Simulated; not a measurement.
zinc blende CdTe, (001) cell, on its own PBE lattice.

```yaml
crystal:
  lattice:
    - [4.67978, 0.00000, 0.00000]
    - [0.00000, 4.67978, 0.00000]
    - [0.00000, 0.00000, 6.61629]
  atoms:
    - { symbol: Cd, position: [0.00000, 0.00000, 0.00000] }
    - { symbol: Te, position: [0.50000, 0.00000, 0.25000] }
    - { symbol: Cd, position: [0.50000, 0.50000, 0.50000] }
    - { symbol: Te, position: [0.00000, 0.50000, 0.75000] }
```

Values marked by level come from PBE (plane waves to 420 eV, PAW); r2SCAN (plane waves to 500 eV, PAW); PBE with spin-orbit coupling (plane waves to 420 eV, PAW); HSE06 (plane waves to 420 eV, PAW); HSE06 with spin-orbit coupling (plane waves to 420 eV, PAW). Geometries and values that name no level are of the first. Values not marked SOC have no spin–orbit coupling. Its k-point mesh 7×7×5, Fermi–Dirac width 0.01 eV. HSE06 ran on meshes of its own (4×4×3); its edges and gaps are taken over the mesh and over extra points off it, mostly where PBE has its edges.

All levels ran on one geometry.

| level | mesh | gap (eV) | valence edge over the mean potential (eV) | conduction edge (eV) |
|---|---|---|---|---|
| PBE | 7×7×5 | 0.59 | -0.18 | 0.41 |
| r2SCAN | 7×7×5 | 1.08 | -0.43 | 0.65 |
| HSE06 | 4×4×3 | [?] | [?] | [?] |
| PBE+SOC | 7×7×5 | 0.32 | 0.09 | 0.42 |
| HSE06+SOC | 4×4×3 | [?] | [?] | [?] |

Question: What belongs in the gaps?

Answer: 
- HSE06, gap (eV): 1.42
- HSE06, valence edge over the mean potential (eV): -0.65
- HSE06, conduction edge (eV): 0.77
- HSE06+SOC, gap (eV): 1.12
- HSE06+SOC, valence edge over the mean potential (eV): -0.35
- HSE06+SOC, conduction edge (eV): 0.77

Question: How far does the split-off band lie under the valence top at Γ?

Answer: 0.85 eV (PBE+SOC), 0.94 eV (HSE06+SOC).
